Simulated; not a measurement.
## CeO2 under a change: La on a Ce site, symmetric start

Start from a 12-atom supercell of CeO2 in the fluorite structure (space group Fm-3m, No. 225; a = 5.398 Å) at its relaxed geometry.

Perturbation: a neutral La on a Ce site, symmetric start, atoms relaxed at fixed cell.

The values are results of PBEsol (PAW, scalar-relativistic without spin-orbit coupling), not measurements. Settings: 5×5×5 k-points, 0.01 eV Fermi–Dirac smearing.

```yaml
pressure: 6.7 GPa (base 0.0 GPa)
energy_gained_by_relaxation: 0.27 eV
largest_displacement_of_a_host_atom_from_its_site_in_the_perfect_cell: 0.06 Å
```

Final structure:

```xyz
12
Lattice="-5.3981 0.0000 0.0000 0.0000 0.0000 5.3981 0.0000 5.3981 0.0000" Properties=species:S:1:pos:R:3 pbc="T T T"
La     0.0000     0.0000     0.0000
Ce    -2.6990     2.6990     0.0000
Ce    -2.6990     0.0000     2.6990
Ce     0.0000     2.6990     2.6990
O     -4.0134     1.3847     1.3847
O     -1.3847     4.0134     1.3847
O     -1.3847     1.3847     4.0134
O     -4.0134     4.0134     4.0134
O     -1.3847     4.0134     4.0134
O     -4.0134     1.3847     4.0134
O     -4.0134     4.0134     1.3847
O     -1.3847     1.3847     1.3847
```

Other magnetic orders, which the real material may have, were not ruled out. The 4f shells of Ce4+ and La3+ are formally empty; neutral La on a Ce site leaves a hole in the O 2p states, which a semilocal functional such as PBEsol tends to spread over too many atoms. The cell is small, so the values are those of an ordered compound at a high defect concentration; dilute-limit values will differ. A case with no gap was solved on a k-mesh chosen for an insulator, which is coarse for it. The defect started on the symmetric site and kept its symmetry, so it may sit on a saddle. The starting moment set on La died away there, and the moment that remains sits elsewhere in the cell; another magnetic solution may exist. No Hubbard U is applied, and correlation can decide whether such a compound is a metal. Spin-polarised in the final run: La on a Ce site; the other runs are not. The defect cell is spin-polarised and ends with 0.8 μB, a fractional moment that hangs on the mesh and smearing.
